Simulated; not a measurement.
Reference: ZnO (F-43m), r2SCAN with spin-orbit coupling, rigid bands (plane waves, PAW); axes and stresses refer to this cell.

```xyz
2
Lattice="0.0000 2.2764 2.2764 2.2764 0.0000 2.2764 2.2764 2.2764 0.0000" Properties=species:S:1:pos:R:3 pbc="T T T"
Zn     0.0000     0.0000     0.0000
O      3.4145     3.4145     3.4145
```

* **electron conductivity mass**: 0.196 mₑ
* **Seebeck coefficient, n-type 1e19 cm⁻³**: -111 μV/K
* **hole conductivity mass**: 1.78 mₑ

Problem. Change: uniaxial stress along [110] of -1 GPa (compression positive). What happens to electron conductivity mass, Seebeck coefficient, n-type 1e19 cm⁻³, hole conductivity mass?

Solution. electron conductivity mass moves little, to 0.195 mₑ; Seebeck coefficient, n-type 1e19 cm⁻³ moves little, to -111 μV/K; hole conductivity mass shrinks to 1.71 mₑ.

Masses are for dilute carriers at 300 K, harmonic means over directions unless an axis is named. Seebeck coefficients are for the stated density at 300 K, with one relaxation time for all states and whether or not that doping can be reached. Stresses and pressures are the targets of the relaxation.  The structure type is held under load, also where the real crystal would transform.

ZnO (F-43m) is not the form stable at room temperature and pressure; it is a metastable, high-pressure, high- or low-temperature or hypothetical form.
